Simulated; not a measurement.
Starting structure for a constructed model of the (111) surface of fcc Rh, (√3x√3)R30° layer of Sb, one a cell, in the other hollow (bottom of the slab: a bare face, its two planes held).

```xyz
19
Lattice="4.0623 2.3454 0.0000 -4.0623 2.3454 0.0000 0.0000 0.0000 30.0000" Properties=species:S:1:pos:R:3 pbc="T T T"
Rh    -2.7082     1.5636     8.2329
Rh     0.0000     1.5636     8.2329
Rh     2.7082     1.5636     8.2329
Rh    -1.3541     0.7818    10.4442
Rh     1.3541     0.7818    10.4442
Rh     0.0000     3.1272    10.4442
Rh     0.0000     0.0000    12.6554
Rh    -1.3541     2.3454    12.6554
Rh     1.3541     2.3454    12.6554
Rh    -2.7082     1.5636    14.8667
Rh     0.0000     1.5636    14.8667
Rh     2.7082     1.5636    14.8667
Rh    -1.3541     0.7818    17.0779
Rh     1.3541     0.7818    17.0779
Rh     0.0000     3.1272    17.0779
Rh     0.0000     0.0000    19.2892
Rh    -1.3541     2.3454    19.2892
Rh     1.3541     2.3454    19.2892
Sb    -1.3541     0.7818    21.7671
```

Computed with PBE (plane waves to 420 eV, PAW).

Slab: 19 atoms, 13.5 Å thick at the start; k 9x9x1, smearing 0.1 eV, dipole-corrected; 6 atoms held, the rest relaxed; symmetry of the start imposed; no spin, no spin-orbit, no U. Held atoms (counted from 1): 1, 2, 3, 4, 5, 6.

Question: Which atoms move most when this structure relaxes, how far, and what energy is gained?

Answer: the energy falls by 0.84 eV. In PBE it lies 0.01 eV a 1x1 cell over the lowest computed structure of the same composition ((√3x√3)R30° layer of Sb, one a cell, on the site that continues the host's stacking). Moves over a fifth of the largest (Å, atoms counted from 1):

| atom | Δx | Δy | Δz |
|---|---|---|---|
| Sb19 | 0.00 | 0.00 | -0.46 |

Path of the relaxation:

| step | E − E_final (eV) | largest force component (eV/Å) |
|---|---|---|
| 1 | 0.836 | 3.019 |
| 2 | 0.245 | 1.975 |
| 3 | 0.041 | 0.455 |
| 4 | 0.010 | 0.148 |
| 5 | 0.001 | 0.039 |
| 6 | 0.000 | 0.048 |
| 7 | 0.000 | 0.001 |
